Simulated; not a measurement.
An input (PBE/PAW, without spin-orbit coupling):

Input:
```yaml
crystal:
  lattice:
    - [4.0192371848, 0, 0]
    - [0, 4.0192371848, 0]
    - [0, 0, 4.0192371848]
  atoms:
    - { symbol: Ba, position: [0, 0, 0] }
    - { symbol: Ti, position: [0.5, 0.5, 0.5] }
    - { symbol: O, position: [0, 0.5, 0.5] }
    - { symbol: O, position: [0.5, 0.5, 0] }
    - { symbol: O, position: [0.5, 0, 0.5] }
basis: { ecutwfc: 420, ecutrho_ratio: 4, xc_grid: 2, fft_grid_basis: typed }
kpoints: { mp_grid: { grid: [12, 12, 12] } }
hamiltonian:
  xc: pbe
  dispersion: none
  pseudopotentials: { kind: paw }
total_charge: -1.298557
scf: { occupations: { method: fermi_dirac, width: 0.0259 }, convergence: { dr2_threshold: 0.0000000005 } }
relax: { f_tol: 0.005, max_steps: 30 }
output: { forces: true, stress: true }
checkpoint: { write: state.ck, write_every: 1000 }
```

Problem. Which set-up lines will the program print for symmetry, k-points, plane waves at Γ and bands?

Solution. Space group Pm-3m (ITA 221) with 48 operations, k-points 84 of 1728, 1309 plane waves at Γ, 26 bands.

Charged cell with a jellium background: band edges are those of the host's band count, and energies are not comparable with the neutral cell. No symmetry-breaking start was tried, so stability is untested. Run without spin polarisation: BaTiO3.
